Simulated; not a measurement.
System: MgCO3 (R-3c, No. 167). Method: r²SCAN (plane waves, PAW).

Numerical settings: plane-wave cutoff 600 eV, 10×10×10 k mesh, scalar-relativistic PAW data made under PBE.

Computed at the level's own relaxed cell.

Hill averages of the elastic tensor: K = 117.3 GPa, G = 71.7 GPa. Volume 9.276 Å³/atom, mean atomic mass 16.863 u.

Task: Work out the density, the sound velocities of a polycrystal and the elastic Debye temperature at this level.

Result: ρ = 1.66054 × 16.863/9.276 = 3.019 g/cm³. v_l = √[(K + 4G/3)/ρ] = 8.398 km/s and v_t = √(G/ρ) = 4.873 km/s. The mean follows from 3/v_m³ = 1/v_l³ + 2/v_t³: v_m = 5.408 km/s. Θ_D = (ħ/k_B) v_m (6π²/V)^(1/3) = 76.38 K Å s/km × 5.408 × 1.8551 Å⁻¹ = 766 K, counting all atoms of the cell.
